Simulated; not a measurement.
## A constructed model of the (0001) surface of hcp Ru, (√3x√3)R30° surface alloy, Ge on one Ru site of the top plane (bottom of the slab: a bare face, its two planes held)

Method: PBE (plane waves to 420 eV, PAW).

Slab: 18 atoms, 10.7 Å thick at the start with caps and adatoms (thin: gaps and levels are the slab's own); k 9x9x1, smearing 0.1 eV, dipole-corrected; 6 atoms held, the rest relaxed; held to the start's symmetry, so lower structures may exist; no spin, no spin-orbit, no U. It is one candidate, not shown to be the stable structure of the face.

| Property | Value |
|---|---|
| work function of the top face | 4.58 eV |
| energy released by relaxation | 0.100 eV |
| cost | very roughly 9 core-minutes |
